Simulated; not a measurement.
A 32-atom cell of Ga(P,N) started in the zinc blende structure, site fractions P 0.938, N 0.062, short-range order -0.07 among the nearest mixed sites of the first mixed sublattice (0 is random, a negative value favours unlike neighbours), space group I-43m at the end, an ordered arrangement that its symmetry holds. The mixed sublattice has 16 sites.

The mixing enthalpy is taken against the end members in the zinc blende type (which need not be the stable form of GaN), relaxed in the same cell and mesh.

Computed with PBE (plane waves to 420 eV, PAW). Spin–orbit coupling is left out; PBE gaps are too small against experiment. Its k-point mesh 3×3×3, Fermi–Dirac width 0.01 eV.

```tsv
cell	energy at zero smearing (eV)
GaP	-72632.950
GaN	-66686.523
Ga16NP15	-72260.228
```

Question: Work out the mixing enthalpy per mixed site and the interaction parameter Ω of a regular solution.

Answer: With x = 1/16 of the second end member, ΔH = [-72260.228 − 15/16 × (-72632.950) − 1/16 × (-66686.523)] / 16 = 66.9 meV against the separate end members. Ω = ΔH / x(1 − x) = 1142 meV.
